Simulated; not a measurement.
Start from NaI in the rock salt structure (space group Fm-3m, No. 225; a = 6.402 Å). Axes: x, y, z lie along the cube axes.

Method: PBEsol, PAW, 420 eV (spin-orbit coupling left out).

Base values:

```
Property                             Value
---------------------  -------------------
Electron mass               0.26 mₑ (at Γ)
Band gap                           3.60 eV
Valence-band top at Γ  0.00, 0.00, 0.00 eV
```

The change: compressive biaxial strain of 2.00 % in the plane normal to [001], as in epitaxy on a mismatched substrate; the out-of-plane cell vector and the atoms relax.

**Question.** What happens to the electron mass?

**Answer.** The electron mass becomes 0.25 mₑ (at Γ) (base: 0.26 mₑ (at Γ)).

**Question.** What happens to the out-of-plane strain?

**Answer.** The out-of-plane strain comes out as +0.90 %.

**Question.** Predict the new band gap.

**Answer.** The band gap rises by 0.068 eV (3.60 eV → 3.66 eV).

**Question.** What does the calculation give for the valence-band top at Γ after the change?

**Answer.** The valence-band top at Γ (three highest levels, from the VBM) goes from 0.00, 0.00, 0.00 eV to 0.00, -0.03, -0.03 eV.

With I present, leaving out spin-orbit coupling can change the band edges. Masses are band curvatures over ±0.01 Å⁻¹ around the edge. No phonon test of stability was made.
